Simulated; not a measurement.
## Defect calculation: N on the C site + N on the C site (second shell) in 3C silicon carbide

Computed with PBE, PAW (plane waves to 420 eV). A supercell of 64 sites (2×2×2 repeats of a cell of 8 atoms) was used; the energies come from a 2×2×2 shifted sampling of its zone. Sites at the start: the C site; C 4.38 Å away. Finite-size correction: monopole term and site-potential alignment. Dielectric constants: PBE linear response of the host. Host gap at this level: 1.37 eV. These values are not converged in cell size to better than tenths of an eV. The semilocal functional narrows the gap, so deep levels can fall outside it. Spin–orbit coupling is left out. Each state is the lowest found from its start.

Formation energies E_f are given with the Fermi level at the valence-band maximum. Chemical conditions: C-rich (Δμ(C) = 0.00 eV, Δμ(N) = -1.55 eV, bounded by beta Si3N4; only phases computed here count, gases as isolated molecules at 0 K); Si-rich (Δμ(C) = -0.41 eV, Δμ(N) = -1.86 eV, bounded by beta Si3N4; only phases computed here count, gases as isolated molecules at 0 K). Reference phases: C: graphite, N: N2 molecule in a box.

The name describes the start; the neighbours show where the atoms ended.

Charges with a result: +2, +1, 0. Others weren't obtained, and one of them could lie lower, also by skipping a charge.

| charge | moment (μB) | largest move off a lattice site (Å) | neighbours of the last N atom of the defect at the end (Å) | image correction with alignment (eV) | E_f, C-rich (eV) | E_f, Si-rich (eV) |
|---|---|---|---|---|---|---|
| +2 | not spin-polarised | 0.03 | Si 1.92, Si 1.92, Si 1.92, Si 1.92 | 0.74 | -0.85 | -1.05 |
| +1* | 1.0 | 0.03 | Si 1.93, Si 1.93, Si 1.93, Si 1.93 | – | – | – |
| 0* | not spin-polarised | 0.04 | Si 1.94, Si 1.94, Si 1.94, Si 1.94 | – | – | – |

* At this level the carrier isn't localised at the defect: at charge +1 electrons occupy the conduction band; at charge 0 electrons occupy the conduction band. Such a state is shallow or no state of the defect, and this cell gives it no level.

Flagged in the runs: a doubtful potential alignment, a strain field that reaches the edge of the cell.

All states together cost around 22 core-minutes (rough).
